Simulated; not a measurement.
Start from PbSe in the rock salt structure (space group Fm-3m, No. 225; a = 6.102 Å). Axes: x, y, z lie along the cube axes.

The values are results of PBEsol, PAW, 420 eV (without spin-orbit coupling), not measurements.

Strains are applied to the cell and any free atomic positions relax.

One change was made to it. Results:

```json
[
 {"quantity": "energy relative to the base (free energy F)", "base": "0 meV/atom", "after": "+2.5 meV/atom"},
 {"quantity": "band gap", "base": "0.17 eV", "after": "zero"},
 {"quantity": "pressure (mean of the normal stresses, compression positive)", "base": "0.0 GPa", "after": "0.0 GPa"}
]
```

### Question
What was done to the base?
A) tensor shear ε_xy = +1.14 %
B) tensor shear ε_xy = +0.57 %
C) tensor shear ε_xy = +2.00 %

### Answer
C, tensor shear ε_xy = +2.00 %. For comparison, the band gap in the other runs: tensor shear ε_xy = +0.57 % gives 0.11 eV; tensor shear ε_xy = +1.14 % gives 0.06 eV.

A case with no gap was solved on a k-mesh chosen for an insulator, which is coarse for it. Spin-orbit coupling, missing from the scalar runs, can matter with Pb. No phonon test of stability was made. All final runs are without spin polarisation. A zero or small gap of PbSe can be the functional's error rather than a property of the material.
